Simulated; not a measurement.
The parent structure is CdTe in the zinc blende structure (space group F-43m, No. 216; a = 6.618 Å).

(Cell as relaxed with PBE.)

Levels (PAW): PBE (420 eV, without spin-orbit coupling); PBEsol (420 eV, no spin-orbit coupling).

Each level relaxes its own structure.

```csv
base,PBE,PBEsol
volume per atom,36.23 Å³,34.16 Å³
lattice parameter a,6.618 Å,6.489 Å
band gap,0.59 eV,0.65 eV
```

One thing is altered: Cr takes the place of Te on all its sites; the structure is relaxed again.

```json
[
 {"quantity": "largest site moment", "PBE": "4.00 μB", "PBEsol": "3.88 μB"},
 {"quantity": "volume per atom", "PBE": "32.27 Å³", "PBEsol": "29.71 Å³"},
 {"quantity": "magnetic state", "PBE": "ferromagnetic", "PBEsol": "ferromagnetic"}
]
```

PBE's largest site moment lies 0.12 μB above PBEsol's; PBE's volume per atom lies 2.56 Å³ above PBEsol's (8.6 %). Both runs are ferromagnetic by construction, as the cell holds only one Cr atom. Neither level is exact; PBEsol is the comparison here, not a measurement.

Antiferromagnetic orders need a larger cell and weren't tried, so the lowest magnetic order may differ. With Te present, leaving out spin-orbit coupling can change the band edges. No phonon test of stability was made. As relaxed here, CrCd is a hypothetical phase, not in the database extracts checked.
